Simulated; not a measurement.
Substrate model: MgO(100), 3x3 primitive surface cells, 3 layers, lowest layer fixed; cell 8.9 x 8.9 Å; about 4 Å thick over its heavy atoms, 18 atoms held. Computed with PBE-D3(BJ) (plane waves to 420 eV, PAW). k mesh 1 x 1 x 1. The slab states were run without spin polarisation. Slab thickness, cell and mesh are as stated and are not converged limits. All energies are electronic energies at 0 K, without vibrations. Relaxed states are local minima reached from one prepared geometry each.

One B2H6 a cell is brought to MgO(100). Relaxed result near the molecule:

```csv
atom,x (Å),y (Å),z (Å)
Mg(0),-0.003,-0.013,5.249
O(1),1.499,1.479,5.292
Mg(6),-0.003,2.974,5.253
Mg(18),2.989,-0.020,5.226
Mg(24),2.990,2.982,5.224
O(37),-1.488,1.479,5.269
B(a0),0.726,1.582,8.001
B(a1),2.300,1.642,8.742
H(a2),1.108,1.665,9.285
H(a3),1.931,1.543,7.478
H(a4),0.177,2.613,7.727
H(a5),0.176,0.527,7.854
H(a6),2.824,2.706,8.899
H(a7),2.845,0.622,9.046
```

**Question.** What is the adsorption energy against the free B2H6 and the slab before, and how much of it is dispersion?

**Answer.** -0.41 eV (negative: bound); the D3 term gives -0.38 eV of it. Hydrogen-bond contacts: H(a3)...O(1) 2.23 Å (weak).
